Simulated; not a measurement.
Seebeck coefficient (μV/K, mean over directions) of n-type PbI$_{2}$ (P-3m1) against carrier density, r2SCAN+D4 with spin-orbit coupling, rigid bands run with an electronic-structure code. Computed gap 1.80 eV; densities at which minority carriers matter at this gap, or further valleys turn the trend, are left out. Conductivity mass 0.41 mₑ (harmonic mean over directions), N_c = 1.1e19 cm⁻³ at 300 K.

```json
[
 {"electron density": "1e16 cm⁻³", "300 K": "-806", "500 K": "…"},
 {"electron density": "1e17 cm⁻³", "300 K": "-608", "500 K": "-679"},
 {"electron density": "1e18 cm⁻³", "300 K": "-410", "500 K": "-480"},
 {"electron density": "3e18 cm⁻³", "300 K": "-317", "500 K": "-387"},
 {"electron density": "1e19 cm⁻³", "300 K": "-220", "500 K": "…"},
 {"electron density": "3e19 cm⁻³", "300 K": "…", "500 K": "-197"},
 {"electron density": "1e20 cm⁻³", "300 K": "-69", "500 K": "-111"},
 {"electron density": "3e20 cm⁻³", "300 K": "-18", "500 K": "-55"}
]
```

Problem. Complete the blanks.

Solution. 
- 1e16 cm⁻³, 500 K: -877
- 1e19 cm⁻³, 500 K: -285
- 3e19 cm⁻³, 300 K: -140

Rigid bands with a gap fixed in temperature, one relaxation time for all states, no polarons or phonon drag, and whether or not such doping can be reached. Geometry: cell and atoms relaxed with r2SCAN+D4.
